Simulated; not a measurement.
Consider this model of alpha cristobalite, F on a Si site. The frame is taken from a snapshot of dynamics held at 1250 K (mean kinetic temperature of the stretch 1116 K), run with the CHGNet potential and a short-range wall. The name is that of the starting crystal, which the dynamics can distort; the cell is held at a set size, which can lie a per cent or two off the relaxed lattice, and any defect was built in by hand and is neutral. The stretch lasted under a few ps.

```xyz
48
Lattice="10.1069 0.0000 0.0000 0.0000 10.1069 0.0000 0.0000 0.0000 7.0575" Properties=species:S:1:pos:R:3 pbc="T T T"
Si     3.5088     1.6438     5.5152
Si     1.4046     3.9879     1.8387
F      6.1168     2.6241     3.1959
Si     1.2177     1.1810     0.4743
O      2.8728     1.2226     0.0242
O      2.7615     2.8547     4.8461
O      2.8868     3.6937     2.5236
O      3.8946     5.9811     3.5077
O      0.6224    10.0078     1.3643
O      0.1188     1.0555     6.2289
O      0.8461     2.5208     1.2761
O      4.6620     3.2964     1.4461
Si     3.6570     6.5103     5.1030
Si     1.2300     8.5831     1.8755
Si     3.7905     9.1627     3.7343
Si     1.1508     6.4347     6.8274
O      2.2317     6.3716     5.6106
O      4.1963     7.9607     4.8390
O      2.3842     8.7336     3.0313
O      3.6026     0.3787     4.5655
O      1.5224     5.0547     0.6549
O      9.7292     6.4646     6.3992
O      1.6834     7.7500     0.5869
O      5.0244     9.0788     2.6977
Si     9.2237     1.0388     5.0504
Si     6.5239     3.5842     1.8705
Si     9.0247     3.8221     3.5254
Si     6.4464     1.3408     6.7151
O      7.6641     1.1469     5.6715
O      9.3530     2.4105     4.3528
O      8.1085     3.7486     2.2716
O      8.5234     4.8366     4.7245
O      6.2808     0.1054     0.5978
O      5.1514     1.9160     5.9693
O      7.0874     2.7376     0.5186
O      0.3789     4.2998     3.2029
Si     8.4063     6.3618     5.4088
Si     6.1316     9.0183     1.6319
Si     8.7856     8.6274     3.3001
Si     5.8784     6.1268     0.3200
O      7.0985     5.9429     6.2751
O      8.2203     7.6913     4.6307
O      7.4975     9.0440     2.3941
O      9.5009     9.7936     4.0398
O      6.2072     5.2051     1.7173
O      4.4588     5.9070     6.5271
O      5.8326     7.7381     0.7261
O      9.9192     7.6988     2.4951
```

Computed with PBE, scalar-relativistic without spin-orbit coupling (plane waves to 420 eV, PAW). Sampling: a 2×2×3 Γ-centred mesh; Fermi-Dirac width 0.01 eV; collinear spin, started from moments on atoms next to the defect (it ended at a net 5.0 μB; no other start was tried, so the spin state can be metastable).

Problem. What static pressure (without the ions' kinetic part) does the frame have on this sampling and cutoff?

Solution. 0.38 GPa

Problem. Predict the force on each atom.

Solution. 
```tsv
atom	Fx	Fy	Fz
Si1	2.58	-0.20	3.36
Si2	-1.40	-1.02	1.98
F3	0.13	0.83	-0.89
Si4	-0.97	-0.45	-1.84
O5	-2.01	-0.10	-1.16
O6	-0.89	1.28	-0.35
O7	0.47	0.18	0.48
O8	-0.07	-0.27	1.27
O9	1.53	0.63	-0.04
O10	3.45	-0.40	2.95
O11	0.32	0.92	0.19
O12	0.63	0.24	-0.28
Si13	3.71	-2.71	0.38
Si14	-2.07	-0.84	1.53
Si15	0.39	-2.40	0.00
Si16	1.56	-1.27	0.59
O17	-4.62	-0.25	0.40
O18	0.31	2.95	-0.69
O19	-0.47	0.11	-0.74
O20	-0.18	-0.27	-0.63
O21	-0.80	1.07	-0.30
O22	-0.25	0.37	-0.17
O23	0.06	-0.45	-0.16
O24	-2.93	1.29	2.14
Si25	-2.81	-1.52	-0.36
Si26	-0.57	-1.80	-0.18
Si27	0.37	-0.69	3.95
Si28	2.08	3.47	-0.42
O29	0.69	-1.51	-0.70
O30	-0.25	2.29	-2.65
O31	0.14	0.44	-0.07
O32	0.16	1.00	-1.04
O33	-0.86	0.15	0.10
O34	-2.13	-0.33	-0.69
O35	-2.48	-1.39	-0.44
O36	3.79	1.05	-3.45
Si37	0.10	-4.11	1.39
Si38	0.70	-0.91	-2.05
Si39	-1.25	-3.15	0.15
Si40	0.14	1.07	-0.89
O41	-0.95	0.70	1.51
O42	-0.04	1.83	-2.60
O43	3.04	-0.53	1.60
O44	0.55	3.66	1.94
O45	-1.06	0.85	-1.88
O46	0.74	-0.06	-0.78
O47	0.20	-1.90	-0.24
O48	1.25	2.13	-0.24
```
(forces in eV/Å)
